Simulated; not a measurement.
Subject: the energy of the planar defects of cell A: its excess over the perfect crystal divided by two times its cross-section, so a mean of the two. Reaction: 40 Rh (fcc) → cell A.

Cell A: a periodic cell of Rh (fcc, Fm-3m) with two planar defects parallel to (310), both Σ5 (310)[001] symmetric tilt grain boundaries, composition Rh40, 23.2 Å² in cross-section and 24.9 Å long, its in-plane vectors held at the host's; spin state with PBE: run without spin, k-point mesh 10×6×2.
```
CELL_PARAMETERS angstrom
      3.83192     0.00000     0.00000
      0.00000     6.05880     0.00000
      0.00000     0.00000    24.94604
ATOMIC_POSITIONS crystal
  Rh 0.00000 0.41049 0.06528
  Rh 0.00000 0.60840 0.21241
  Rh 0.50000 0.70903 0.04157
  Rh 0.50000 0.10924 0.09074
  Rh 0.50000 0.91152 0.18781
  Rh 0.50000 0.31095 0.23678
  Rh 0.50000 0.50954 0.13928
  Rh 0.00000 0.00996 0.02224
  Rh 0.00000 0.80779 0.11625
  Rh 0.00000 0.20958 0.16329
  Rh 0.00000 0.41113 0.30950
  Rh 0.00000 0.69485 0.48869
  Rh 0.50000 0.71209 0.28410
  Rh 0.50000 0.10990 0.33431
  Rh 0.50000 0.89606 0.42640
  Rh 0.50000 0.37707 0.47367
  Rh 0.50000 0.50989 0.37906
  Rh 0.00000 0.01033 0.26072
  Rh 0.00000 0.81092 0.35857
  Rh 0.00000 0.21240 0.40924
  Rh 0.50000 0.58951 0.56528
  Rh 0.50000 0.39160 0.71241
  Rh 0.00000 0.29097 0.54157
  Rh 0.00000 0.89076 0.59074
  Rh 0.00000 0.08848 0.68781
  Rh 0.00000 0.68905 0.73678
  Rh 0.00000 0.49046 0.63928
  Rh 0.50000 0.99004 0.52224
  Rh 0.50000 0.19221 0.61625
  Rh 0.50000 0.79042 0.66329
  Rh 0.50000 0.58887 0.80950
  Rh 0.50000 0.30515 0.98869
  Rh 0.00000 0.28791 0.78410
  Rh 0.00000 0.89010 0.83431
  Rh 0.00000 0.10394 0.92640
  Rh 0.00000 0.62293 0.97367
  Rh 0.00000 0.49011 0.87906
  Rh 0.50000 0.98967 0.76072
  Rh 0.50000 0.18908 0.85857
  Rh 0.50000 0.78760 0.90924
```

Reference: Rh (fcc, Fm-3m), 1 atom in the cell, the relaxed perfect crystal repeated, atoms not moved again; spin state with PBE: run without spin, k-point mesh 10×6×58 on the run's own vectors.

All numbers come from an electronic-structure code, plane waves with PAW, the program's default PAW set, cutoff 420 eV, 500 eV for r2SCAN. The structures are at rest with PBE, within the held lattices; other levels are single points on them. Neutral cells; Fermi-Dirac smearing of at most 0.10 eV in the solids, energies taken to zero width. The lattices are those relaxed with PBE, so at other levels the solids can be strained, which adds to the spread. Larger cells are relaxed from a start prepared with the learned potential CHGNet, on a coarser mesh till forces fall under 0.03 eV/Å, which some starts already meet. A dispersion term (D3(BJ), or D4 for r2SCAN) was computed beside these levels and is taken off wherever the name lacks it. Static lattices, no vibrational contributions. The structures are the rest points that the relaxations reached, not proven lowest. No correction for cell size. The meshes may leave some tens of mJ/m² unsettled. Cell A has symmetry Pmn2₁ within 0.02 Å and got no random move, so less symmetric positions, which may lie lower, weren't tried. Values are rounded to 10 mJ/m².

Task: What is the computed value (PBE)?

Result: 1400 mJ/m², for 40 Rh (fcc) → cell A.

Task: How does the value move with the functional?

Result: 
```json
[
 {"Level": "r2SCAN", "value (mJ/m²)": "1470", "less PBE": "70"}
]
```

The levels shown span 70 mJ/m², from PBE (1400) to r2SCAN (1470).
